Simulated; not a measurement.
Start from Os in the hcp (Mg type) structure (space group P6_3/mmc, No. 194; a = 2.729 Å, c = 4.306 Å).

Modification: a fraction x = 0.333 of the Os sites is given to Fe, ordered in a cell of 6 atoms (starting symmetry P-62m) and fully relaxed.

The other end (x = 1) is Fe in the hcp (Mg type) structure (space group P6_3/mmc, No. 194; non-magnetic; a model cell, its experimental status unchecked): 9.81 Å³/atom, gap zero; this end may not be an ambient phase.

Levels (PAW): PBEsol (420 eV, scalar-relativistic without spin-orbit coupling); r2SCAN (500 eV, spin-orbit coupling left out).

The geometry is relaxed with PBEsol.

```
Item              Result
---------------  -------
PBEsol pressure  0.0 GPa
```

With r2SCAN at the same geometry, the pressure goes from zero to 3.3 GPa.

Single points use the geometry relaxed with PBEsol. Their cutoffs differ, which shifts pressures a little. These are small ordered cells, not random alloys; other orderings at the same x differ. Whether these cells are dynamically stable was not tested. Seeded moments were not kept for x(Fe) = 0.333, 6 atoms, P-62m and Os → Fe. All final runs are without spin polarisation. This is not the structure that Fe has at room temperature and ambient pressure.
